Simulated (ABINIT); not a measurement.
## Several settings converged on Zr (P-3m1, 2 atoms in the cell)

```
CELL_PARAMETERS angstrom
      1.62308    -2.81125     0.00000
      1.62308     2.81125     0.00000
      0.00000     0.00000     5.17575
ATOMIC_POSITIONS crystal
  Zr 0.33333 0.66667 0.25966
  Zr 0.66667 0.33333 0.75000
```

Base method: PBE, norm-conserving pseudopotentials (PseudoDojo nc-sr-05 PBE standard) (plane waves; ABINIT).

Base settings: pseudos = [Zr.upf]; ecut = 33 Ha; occopt = 7; tsmear = 0.00367493 Ha; ngkpt = 5 5 3; nshiftk = 1; shiftk = 0 0 0; potentials = PseudoDojo nc-sr-05 PBE standard; nband = 17; kptopt = 2.

The count of work is k-points × plane waves × bands × iterations; it is no time. 

**The k-point mesh**

The second cell is the first with its lattice scaled by 0.98.

Only quantities that move along the ladder and can be compared are tabulated.

| ngkpt | free energy less the last step's (meV/atom) | energy of the compressed cell less the first (meV/atom) | pressure (GPa) | largest difference of a force vector from the last step's (eV/Å) | count of work / last |
|---|---|---|---|---|---|
| 2 2 1 | -387.54 | -12.99 | -4.56 | 0.103 | 0.026 |
| 2 2 2 | -541.05 | -73.37 | -10.70 | 0.357 | 0.048 |
| 3 3 2 | -54.10 | 10.61 | -1.70 | 0.107 | 0.13 |
| 5 5 3 | -5.22 | 22.03 | -0.55 | 0.016 | 0.46 |
| 6 6 4 | 0.00 | 17.23 | -0.94 | 0.000 | 1.0 |

Coarsest ngkpt that holds the pressure within 1 GPa of the last step, with all finer ones: 3 3 2, at 0.13 of the last step's count of work; the step before is off by 9.8 GPa.

Coarsest ngkpt that holds the energy of the compressed cell less the first within 2 meV/atom: not settled: the last two steps still differ by 4.8 meV/atom, over half the tolerance, so the ladder does not show it.

Coarsest ngkpt that holds the forces within 0.02 eV/Å: not settled: the last two steps still differ by 0.016 eV/Å, over half the tolerance, so the ladder does not show it.

**Shifted k-point meshes**

In this ladder: shiftk = 0.5 0.5 0.5.

Only quantities that move along the ladder and can be compared are tabulated.

| ngkpt | free energy less the last step's (meV/atom) | pressure (GPa) | largest difference of a force vector from the last step's (eV/Å) | count of work / last |
|---|---|---|---|---|
| 2 2 1 | 650.85 | 5.10 | 2.473 | 0.022 |
| 2 2 2 | 248.51 | 3.35 | 0.128 | 0.044 |
| 3 3 2 | -18.49 | -0.64 | 0.162 | 0.092 |
| 7 7 4 | 0.00 | -0.85 | 0.000 | 1.0 |

Coarsest ngkpt that holds the free energy within 5 meV/atom: not settled: the last two steps still differ by 18 meV/atom, over half the tolerance, so the ladder does not show it.

Coarsest ngkpt that holds the pressure within 1 GPa of the last step, with all finer ones: 3 3 2, at 0.092 of the last step's count of work; the step before is off by 4.2 GPa.

Coarsest ngkpt that holds the forces within 0.02 eV/Å: not settled: the last two steps still differ by 0.16 eV/Å, over half the tolerance, so the ladder does not show it.

On the base run: the starting cell has typed, rounded lattice constants, without a prior relaxation at this level. Its lattice was rescaled by up to half a per cent. One atom was moved a little off its site on purpose. Without a gap this mesh is coarse (it stands for a supercell whose shortest vector is 16 Å).
